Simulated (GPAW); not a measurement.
# Convergence study of the plane-wave cutoff for ZnS (R3m, 2 atoms in the cell)

```
CELL_PARAMETERS angstrom
      0.00000     2.71853     2.71853
      2.71853     0.00000     2.71853
      2.71853     2.71853     0.00000
ATOMIC_POSITIONS crystal
  Zn 0.00531 0.00531 0.00531
  S  0.25000 0.25000 0.25000
```

Computed with PBE, GPAW PAW datasets PBE (gpaw-data 1.0.1) (plane waves; GPAW).

Base settings: mode = pw; ecut = 800 eV; xc = PBE; kpts = 3 3 3; mesh shift (steps) = 0 0 0; occupations.name = fermi-dirac; occupations.width = 0.02 eV; nbands = -4; convergence.bands = -2; symmetry.symmorphic = false.

The second cell is the first with its lattice scaled by 0.98.

The mesh stays at the base's, so the ladder's end is converged at best in this setting alone.

Only quantities that move along the ladder and can be compared are tabulated; the gap is left out on so coarse a mesh.

The count of work is k-points × plane waves × bands × iterations; it is no time. 

The starting cell has typed, rounded lattice constants, without a prior relaxation at this level. Its lattice was rescaled by up to half a per cent. One atom was moved a little off its site on purpose.

```csv
ecut,free energy less the last step's (meV/atom),energy of the compressed cell less the first (meV/atom),pressure (GPa),count of work / last
280 eV,154.98,27.22,-0.61,0.042
320 eV,98.32,29.72,-0.67,0.061
360 eV,55.28,29.44,-0.09,0.082
400 eV,28.93,30.45,0.57,0.076
440 eV,15.58,29.26,1.03,0.088
480 eV,8.69,30.09,1.33,0.10
560 eV,4.09,30.01,1.53,0.14
640 eV,2.60,30.04,1.57,0.16
720 eV,1.72,30.03,1.58,0.20
800 eV,1.09,30.02,1.58,0.20
880 eV,0.64,30.04,1.58,0.26
960 eV,0.38,30.02,1.60,0.34
1080 eV,0.16,30.03,1.60,0.41
1200 eV,0.07,30.03,1.61,0.40
1400 eV,0.02,30.03,1.62,0.56
1600 eV,0.00,30.03,1.61,0.76
1920 eV,0.00,30.03,1.61,1.0
```

Coarsest ecut that holds the energy of the compressed cell less the first within 0.2 meV/atom of the last step, with all finer ones: 480 eV, at 0.10 of the last step's count of work; the step before is off by 0.77 meV/atom.

Coarsest ecut that holds the pressure within 0.1 GPa of the last step, with all finer ones: 560 eV, at 0.14 of the last step's count of work; the step before is off by 0.28 GPa.

Coarsest ecut that holds the free energy within 1 meV/atom of the last step, with all finer ones: 880 eV, at 0.26 of the last step's count of work; the step before is off by 1.1 meV/atom.

The energy difference between the two cells stays within 1 meV/atom of the last step's from 320 eV on, the total only from 880 eV on: much of the error is common to both cells and cancels.

At the lowest cutoff the pressure lies 2.2 GPa under the last step's, the usual sign of Pulay stress in an incomplete plane-wave basis.
